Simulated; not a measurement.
**PbTe, thickness series**

The reference is PbTe in the rock salt structure (space group Fm-3m, No. 225; a = 6.443 Å). Axes: x, y, z lie along the cube axes.

Free-standing slabs (2 atom(s) a layer) normal to the z axis with 15 Å of vacuum; in-plane cell held at bulk.

Level of theory: PBEsol, PAW, cutoff 420 eV, without spin-orbit coupling.

Notes on the quantities. excess energy per area of both faces: slab less bulk energy over the cell's area: twice a surface energy; layer's space group: with vacuum.

```json
[
 {"case": "base", "excess energy per area of both faces": "–", "layer's space group": "–", "gap character": "–", "band gap": "0.65 eV", "thickness between the outermost nuclei": "–"},
 {"case": "1 layer", "excess energy per area of both faces": "–", "layer's space group": "P4/mmm (No. 123)", "gap character": "direct at X", "band gap": "0.35 eV", "thickness between the outermost nuclei": "–"},
 {"case": "2 layers", "excess energy per area of both faces": "0.37 J/m²", "layer's space group": "P4/nmm (No. 129)", "gap character": "direct at k = (0, 0.429, 0) in the run's primitive reciprocal basis", "band gap": "1.16 eV", "thickness between the outermost nuclei": "3.31 Å"},
 {"case": "3 layers", "excess energy per area of both faces": "0.54 J/m²", "layer's space group": "P4/mmm (No. 123)", "gap character": "direct at X", "band gap": "0.78 eV", "thickness between the outermost nuclei": "6.37 Å"},
 {"case": "4 layers", "excess energy per area of both faces": "0.44 J/m²", "layer's space group": "P4/nmm (No. 129)", "gap character": "direct at k = (0, 0.429, 0) in the run's primitive reciprocal basis", "band gap": "1.05 eV", "thickness between the outermost nuclei": "9.75 Å"},
 {"case": "5 layers", "excess energy per area of both faces": "0.49 J/m²", "layer's space group": "P4/mmm (No. 123)", "gap character": "direct at X", "band gap": "0.78 eV", "thickness between the outermost nuclei": "12.87 Å"},
 {"case": "6 layers", "excess energy per area of both faces": "[?]", "layer's space group": "P4/nmm (No. 129)", "gap character": "direct at k = (0, 0.429, 0) in the run's primitive reciprocal basis", "band gap": "[?]", "thickness between the outermost nuclei": "16.16 Å"},
 {"case": "7 layers", "excess energy per area of both faces": "0.47 J/m²", "layer's space group": "P4/mmm (No. 123)", "gap character": "direct at X", "band gap": "0.74 eV", "thickness between the outermost nuclei": "19.34 Å"}
]
```

**Question.** Fill in the withheld entries from the trend.

**Answer.** 
- 6 layers, excess energy per area of both faces: 0.46 J/m²
- 6 layers, band gap: 0.93 eV

Slab and bulk use different k-meshes, which limits the precision of the excess energy. Spin-orbit coupling, missing from the scalar runs, can matter with Pb and Te. Whether these cells are dynamically stable was not tested. Labels are those of the standard path for the cell's own space group.
